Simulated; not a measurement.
A geometry from early in the relaxation of a constructed model of the (111)B surface of zinc-blende AlP, P-terminated, 2x2 Al adatom at T4 (bottom of the slab: 3 H on 4 bottom sites).

```xyz
44
Lattice="7.7899 0.0000 0.0000 -3.8949 6.7462 0.0000 0.0000 0.0000 33.0000" Properties=species:S:1:pos:R:3 pbc="T T T"
Al     1.9277     1.1357     9.6385
Al     5.8622     1.1358     9.6387
Al    -0.0001     4.4747     9.6385
Al     3.8951     4.4976     9.8645
P      0.0001     2.2488    10.4915
P      3.8949     2.2214    10.4575
P     -1.9237     5.6356    10.4574
P      1.9237     5.6355    10.4575
Al     0.0000     2.2487    12.8498
Al     3.8949     2.2487    12.8498
Al    -1.9475     5.6219    12.8498
Al     1.9475     5.6219    12.8498
P      0.0000     0.0000    13.6448
P      3.8949     0.0000    13.6448
P     -1.9475     3.3731    13.6448
P      1.9475     3.3731    13.6448
Al    -0.0010    -0.0018    16.0287
Al     3.8960     0.0006    16.0391
Al    -1.9495     3.3731    16.0287
Al     1.9495     3.3743    16.0286
P      1.9463     1.1259    16.8247
P      5.8436     1.1250    16.8214
P      0.0007     4.4957    16.8247
P      3.8942     4.4970    16.8286
Al     1.9484     1.1394    19.2151
Al     5.8416     1.1239    19.2116
Al     0.0134     4.4908    19.2151
Al     3.8816     4.4898    19.2158
P     -0.0072     2.2446    20.0230
P      3.9022     2.2447    20.0254
P     -1.9475     5.6218    19.9186
P      1.9477     5.6301    20.0254
Al     0.0306     2.2664    22.4419
Al     3.8642     2.2664    22.4430
Al    -1.9475     5.6218    22.2449
Al     1.9474     5.5865    22.4430
P      0.0468    -0.0269    23.2055
P      3.8479    -0.0272    23.2059
P     -1.9473     3.4271    23.2055
P      1.9472     3.3729    23.2097
H      1.9502     1.1229     8.0547
H      5.8397     1.1228     8.0548
H      0.0001     4.5006     8.0547
Al    -1.9474     5.6219    24.8143
```

Slab: 44 atoms, 16.8 Å thick at the start with caps and adatoms; k 3x3x1, smearing 0.025 eV, dipole-corrected; one frame; start symmetry kept, larger cells not searched; no spin, no spin-orbit, no U.

Problem. Which of the free atoms feel forces over three tenths of the largest with PBE, and what are they? Held atoms (counted from 1): 9, 10, 11, 12, 13, 14, 15, 16.

Solution. 

```tsv
atom	Fx (eV/Å)	Fy	Fz
Al4	0.00	0.00	1.12
Al35	0.00	0.00	-1.05
Al44	0.00	0.00	-1.01
Al33	0.47	0.27	0.34
Al34	-0.47	0.27	0.35
Al36	0.00	-0.54	0.35
P37	0.42	-0.24	0.34
P38	-0.42	-0.24	0.34
P39	0.00	0.48	0.34
```
